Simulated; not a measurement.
## A computed series for SnSe: pressure series

The reference is SnSe in the GeS type structure (space group Pnma, No. 62; a = 11.230 Å, b = 4.112 Å, c = 4.237 Å).

Cell and atoms are relaxed at each pressure.

Computed with an electronic-structure code, PBEsol-D3(BJ), PAW, cutoff 420 eV, spin-orbit coupling left out.

Notes on the quantities. enthalpy: H = E + PV relative to the base's energy.

```tsv
variant	shortest interatomic distance	enthalpy
base	2.731 Å	–
pressure 1.8 GPa	2.712 Å	+0.27 eV/atom
pressure 4.2 GPa	2.692 Å	+0.62 eV/atom
pressure 9 GPa	2.668 Å	+1.28 eV/atom
pressure 18 GPa	2.628 Å	+2.43 eV/atom
pressure 30 GPa	2.580 Å	+3.86 eV/atom
pressure 45 GPa	2.529 Å	+5.51 eV/atom
pressure 60 GPa	2.477 Å	+7.05 eV/atom
```

A case with no gap was solved on a k-mesh chosen for an insulator, which is coarse for it. From pressure 60 GPa on, the axis ratios lie over 15 % from the base's, so the cell there is far from its starting form. Load acts through the strain it causes; cell and atoms are relaxed under it. No phonon test of stability was made. No other phases were tried under pressure. The final runs are not spin-polarised. Along this pressure series the structure jumps between pressure 1.8 GPa and pressure 4.2 GPa; cells beyond that are another form of it. The program warned that a D3 coordination switch lies within reach, so dispersion energies are less smooth here.
